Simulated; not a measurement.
A structure of (Zr,W)N alloy cell WZr7N8 (rock salt start) off equilibrium:

```yaml
crystal:
  lattice:
    - [0.00000, 4.57684, 4.57684]
    - [4.57684, 0.00000, 4.57684]
    - [4.57684, 4.57684, 0.00000]
  atoms:
    - { symbol: W, position: [0.00000, 0.00000, 0.00000] }
    - { symbol: Zr, position: [0.00000, 0.00000, 0.50000] }
    - { symbol: Zr, position: [0.00000, 0.50000, 0.00000] }
    - { symbol: Zr, position: [0.00000, 0.50000, 0.50000] }
    - { symbol: Zr, position: [0.50000, 0.00000, 0.00000] }
    - { symbol: Zr, position: [0.50000, 0.00000, 0.50000] }
    - { symbol: Zr, position: [0.50000, 0.50000, 0.00000] }
    - { symbol: Zr, position: [0.50000, 0.50000, 0.50000] }
    - { symbol: N, position: [0.25000, 0.25000, 0.25000] }
    - { symbol: N, position: [0.24491, 0.24491, 0.75510] }
    - { symbol: N, position: [0.24491, 0.75510, 0.24491] }
    - { symbol: N, position: [0.24491, 0.75509, 0.75509] }
    - { symbol: N, position: [0.75510, 0.24491, 0.24491] }
    - { symbol: N, position: [0.75509, 0.24491, 0.75509] }
    - { symbol: N, position: [0.75509, 0.75509, 0.24491] }
    - { symbol: N, position: [0.75000, 0.75000, 0.75000] }
```

The numbers are results of PBE (plane waves to 420 eV, PAW), not measurements. No spin–orbit coupling. Its k-point mesh 5×5×5, Fermi–Dirac width 0.05 eV.

**Question.** What forces act on the atoms (eV/Å, in the order given), and what is the pressure?

**Answer.** 
| atom | Fx | Fy | Fz |
|---|---|---|---|
| W1 | 0.000 | 0.000 | 0.000 |
| Zr2 | 0.000 | 0.000 | 0.000 |
| Zr3 | 0.000 | 0.000 | 0.000 |
| Zr4 | 0.000 | 0.000 | 0.000 |
| Zr5 | 0.000 | 0.000 | 0.000 |
| Zr6 | 0.000 | 0.000 | 0.000 |
| Zr7 | 0.000 | 0.000 | 0.000 |
| Zr8 | 0.000 | 0.000 | 0.000 |
| N9 | 0.000 | 0.000 | 0.000 |
| N10 | 0.000 | 0.000 | 0.323 |
| N11 | 0.000 | 0.323 | 0.000 |
| N12 | -0.323 | 0.000 | 0.000 |
| N13 | 0.323 | 0.000 | 0.000 |
| N14 | 0.000 | -0.323 | 0.000 |
| N15 | 0.000 | 0.000 | -0.323 |
| N16 | 0.000 | 0.000 | 0.000 |

Pressure: -2.98 GPa.
